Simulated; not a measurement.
# bcc Mo (1 1 0) on 4H silicon carbide (0 0 1) (film strained to the substrate, faces as cut)

A periodic stack without vacuum, bcc Mo (1 1 0) on 4H silicon carbide (0 0 1) (film strained to the substrate, faces as cut): substrate slab Si40C40, film Mo30, surface cells [[-2, 1], [-1, -2]] and [[-3, 0], [-2, -2]], film strained by -2.1 and -0.1 %, faces C/Si and Mo/Mo as cut (like faces can put a slab off its formula).

The start was prepared with a machine-learned potential, and the result is one local minimum, with the in-plane cell held and forces under 0.04 eV/Å; the film can end far from its bulk form.

All values below come from PBE (plane waves to 420 eV, PAW). No spin–orbit coupling; the runs are not spin-polarised; PBE gaps are too small against experiment. Its k-point mesh 4×5×1, Fermi–Dirac width 0.05 eV.

- interface area: 41.5 Å²
- period: 31.76 Å
- gaps between the outermost planes at the two interfaces: 2.10 and 1.77 Å
- Mo–Si contacts across the interfaces within 1.22 times the sum of covalent radii: 19, mean 2.86 Å
- C–Mo contacts across the interfaces within 1.22 times the sum of covalent radii: 11, mean 2.41 Å
- estimate of the barrier: withheld, since the two interfaces are unlike
- slope of the mean potential energy in the substrate: +2.2 MV/cm × e

```yaml
crystal:
  lattice:
    - [8.18596, -0.00028, -0.06089]
    - [-1.75430, 5.06375, -0.03212]
    - [0.30122, -1.04110, 31.76462]
  atoms:
    - { symbol: Si, position: [0.58546, 0.76761, 0.05051] }
    - { symbol: Si, position: [0.78687, 0.36561, 0.05036] }
    - { symbol: Si, position: [0.18283, 0.56208, 0.05238] }
    - { symbol: Si, position: [0.38189, 0.16691, 0.05006] }
    - { symbol: Si, position: [0.98507, 0.96808, 0.05254] }
    - { symbol: Si, position: [0.59145, 0.80835, 0.21079] }
    - { symbol: Si, position: [0.79141, 0.40872, 0.21080] }
    - { symbol: Si, position: [0.19190, 0.60886, 0.21078] }
    - { symbol: Si, position: [0.39225, 0.20858, 0.21087] }
    - { symbol: Si, position: [0.99162, 0.00911, 0.21071] }
    - { symbol: Si, position: [0.38824, 0.51975, 0.13086] }
    - { symbol: Si, position: [0.58847, 0.12058, 0.13066] }
    - { symbol: Si, position: [0.98702, 0.32130, 0.13105] }
    - { symbol: Si, position: [0.18839, 0.92300, 0.13143] }
    - { symbol: Si, position: [0.78733, 0.72127, 0.13124] }
    - { symbol: Si, position: [0.59568, 0.49656, 0.29061] }
    - { symbol: Si, position: [0.79557, 0.09632, 0.29053] }
    - { symbol: Si, position: [0.19564, 0.29621, 0.29054] }
    - { symbol: Si, position: [0.39563, 0.89628, 0.29061] }
    - { symbol: Si, position: [0.99559, 0.69643, 0.29049] }
    - { symbol: C, position: [0.58537, 0.77998, 0.11055] }
    - { symbol: C, position: [0.78631, 0.38485, 0.11073] }
    - { symbol: C, position: [0.18769, 0.58580, 0.11160] }
    - { symbol: C, position: [0.38847, 0.18071, 0.11041] }
    - { symbol: C, position: [0.98679, 0.98190, 0.11236] }
    - { symbol: C, position: [0.59443, 0.82439, 0.27054] }
    - { symbol: C, position: [0.79451, 0.42433, 0.27054] }
    - { symbol: C, position: [0.19476, 0.62436, 0.27053] }
    - { symbol: C, position: [0.39497, 0.22457, 0.27060] }
    - { symbol: C, position: [0.99460, 0.02455, 0.27048] }
    - { symbol: C, position: [0.39068, 0.53572, 0.19085] }
    - { symbol: C, position: [0.59096, 0.13617, 0.19076] }
    - { symbol: C, position: [0.99060, 0.33805, 0.19101] }
    - { symbol: C, position: [0.19156, 0.93776, 0.19125] }
    - { symbol: C, position: [0.79001, 0.73661, 0.19115] }
    - { symbol: C, position: [0.58390, 0.42928, 0.02767] }
    - { symbol: C, position: [0.78577, 0.02788, 0.03393] }
    - { symbol: C, position: [0.18059, 0.22793, 0.03461] }
    - { symbol: C, position: [0.38279, 0.82263, 0.02677] }
    - { symbol: C, position: [0.98592, 0.63275, 0.03121] }
    - { symbol: Si, position: [0.59972, 0.85096, 0.37035] }
    - { symbol: Si, position: [0.79960, 0.45076, 0.37023] }
    - { symbol: Si, position: [0.19918, 0.65025, 0.37025] }
    - { symbol: Si, position: [0.39962, 0.25046, 0.37027] }
    - { symbol: Si, position: [0.99938, 0.05070, 0.37032] }
    - { symbol: Si, position: [0.60652, 0.89244, 0.52920] }
    - { symbol: Si, position: [0.80737, 0.49336, 0.53096] }
    - { symbol: Si, position: [0.20728, 0.69160, 0.52963] }
    - { symbol: Si, position: [0.40692, 0.29354, 0.52933] }
    - { symbol: Si, position: [0.00793, 0.09118, 0.52977] }
    - { symbol: Si, position: [0.40308, 0.60495, 0.44978] }
    - { symbol: Si, position: [0.60413, 0.20626, 0.45014] }
    - { symbol: Si, position: [0.00264, 0.40468, 0.45025] }
    - { symbol: Si, position: [0.20342, 0.00460, 0.44992] }
    - { symbol: Si, position: [0.80359, 0.80393, 0.45019] }
    - { symbol: Si, position: [0.60635, 0.58568, 0.61014] }
    - { symbol: Si, position: [0.80969, 0.17210, 0.61019] }
    - { symbol: Si, position: [0.21340, 0.37944, 0.61058] }
    - { symbol: Si, position: [0.41031, 0.98244, 0.61024] }
    - { symbol: Si, position: [0.01760, 0.78568, 0.61152] }
    - { symbol: C, position: [0.60282, 0.86693, 0.43015] }
    - { symbol: C, position: [0.80258, 0.46643, 0.42994] }
    - { symbol: C, position: [0.20174, 0.66562, 0.42996] }
    - { symbol: C, position: [0.40268, 0.26617, 0.42996] }
    - { symbol: C, position: [0.00220, 0.06636, 0.43014] }
    - { symbol: C, position: [0.60888, 0.90909, 0.58815] }
    - { symbol: C, position: [0.81079, 0.51085, 0.59295] }
    - { symbol: C, position: [0.21081, 0.70722, 0.58908] }
    - { symbol: C, position: [0.40955, 0.30815, 0.58850] }
    - { symbol: C, position: [0.01127, 0.10805, 0.58933] }
    - { symbol: C, position: [0.40585, 0.62079, 0.50935] }
    - { symbol: C, position: [0.60743, 0.22301, 0.51023] }
    - { symbol: C, position: [0.00509, 0.41999, 0.51050] }
    - { symbol: C, position: [0.20642, 0.01992, 0.50967] }
    - { symbol: C, position: [0.80655, 0.81922, 0.51028] }
    - { symbol: C, position: [0.59862, 0.51235, 0.35053] }
    - { symbol: C, position: [0.79856, 0.11219, 0.35045] }
    - { symbol: C, position: [0.19853, 0.31186, 0.35048] }
    - { symbol: C, position: [0.39852, 0.91185, 0.35054] }
    - { symbol: C, position: [0.99849, 0.71228, 0.35042] }
    - { symbol: Mo, position: [0.80776, 0.54250, 0.67766] }
    - { symbol: Mo, position: [0.47880, 0.54614, 0.68685] }
    - { symbol: Mo, position: [0.81068, 0.04853, 0.68768] }
    - { symbol: Mo, position: [0.14882, 0.55419, 0.68642] }
    - { symbol: Mo, position: [0.47722, 0.04584, 0.68954] }
    - { symbol: Mo, position: [0.14655, 0.05418, 0.68647] }
    - { symbol: Mo, position: [0.64794, 0.81078, 0.75640] }
    - { symbol: Mo, position: [0.31262, 0.81493, 0.75676] }
    - { symbol: Mo, position: [0.65103, 0.32068, 0.75683] }
    - { symbol: Mo, position: [0.98083, 0.81461, 0.75562] }
    - { symbol: Mo, position: [0.31295, 0.31576, 0.75770] }
    - { symbol: Mo, position: [0.98011, 0.32089, 0.75490] }
    - { symbol: Mo, position: [0.48543, 0.08472, 0.82798] }
    - { symbol: Mo, position: [0.14980, 0.08574, 0.82666] }
    - { symbol: Mo, position: [0.48463, 0.58548, 0.82724] }
    - { symbol: Mo, position: [0.81871, 0.08432, 0.82721] }
    - { symbol: Mo, position: [0.15083, 0.58564, 0.82788] }
    - { symbol: Mo, position: [0.81796, 0.58563, 0.82729] }
    - { symbol: Mo, position: [0.32321, 0.35895, 0.89935] }
    - { symbol: Mo, position: [0.98855, 0.35621, 0.89750] }
    - { symbol: Mo, position: [0.32066, 0.85549, 0.89779] }
    - { symbol: Mo, position: [0.65515, 0.35226, 0.89813] }
    - { symbol: Mo, position: [0.98626, 0.84970, 0.89858] }
    - { symbol: Mo, position: [0.65361, 0.85013, 0.89927] }
    - { symbol: Mo, position: [0.16100, 0.64178, 0.97098] }
    - { symbol: Mo, position: [0.82747, 0.60631, 0.97099] }
    - { symbol: Mo, position: [0.15908, 0.13363, 0.96723] }
    - { symbol: Mo, position: [0.49059, 0.62126, 0.96807] }
    - { symbol: Mo, position: [0.82396, 0.11186, 0.96728] }
    - { symbol: Mo, position: [0.49163, 0.12571, 0.96916] }
```
